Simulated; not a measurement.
Starting structure for the (10-10) surface of MgB2 in its 1x1 cell (cut with top plane B, bottom plane B), outermost plane spacing 0.89 Å in the ideal cut.

```xyz
12
Lattice="3.0764 0.0000 0.0000 0.0000 3.5209 0.0000 0.0000 0.0000 26.0000" Properties=species:S:1:pos:R:3 pbc="T T T"
B      0.0000     1.7605     8.1155
Mg     1.5382     0.0000     9.0036
B      0.0000     1.7605     9.8917
B      1.5382     1.7605    10.7798
Mg     0.0000     0.0000    11.6679
B      1.5382     1.7605    12.5560
B      0.0000     1.7605    13.4440
Mg     1.5382     0.0000    14.3321
B      0.0000     1.7605    15.2202
B      1.5382     1.7605    16.1083
Mg     0.0000     0.0000    16.9964
B      1.5382     1.7605    17.8845
```

The numbers are results of PBE (plane waves to 420 eV, PAW), not measurements.

Model: 12-atom slab, B8Mg4, 9.8 Å thick at the start (thin: gaps and levels are the slab's own), 12x11x1 mesh, Fermi-Dirac 0.1 eV, dipole correction, all atoms relaxed; held to the start's symmetry, so lower structures may exist; no spin, no spin-orbit, no U.

### Question
Which atoms move most when this structure relaxes, how far, and what energy is gained?

### Answer
the energy falls by 0.73 eV. Moves over a fifth of the largest (Å, atoms counted from 1):

```
atom    Δx    Δy     Δz
----  ----  ----  -----
Mg2   0.00  0.00  -0.42
Mg11  0.00  0.00   0.42
B1    0.00  0.00   0.21
B12   0.00  0.00  -0.21
```

Path of the relaxation:

```
step  E − E_final (eV)  largest force component (eV/Å)
----  ----------------  ------------------------------
1                0.725                           1.789
2                0.259                           1.049
3                0.038                           0.511
4                0.010                           0.216
5                0.000                           0.055
6                0.000                           0.023
7                0.000                           0.001
```
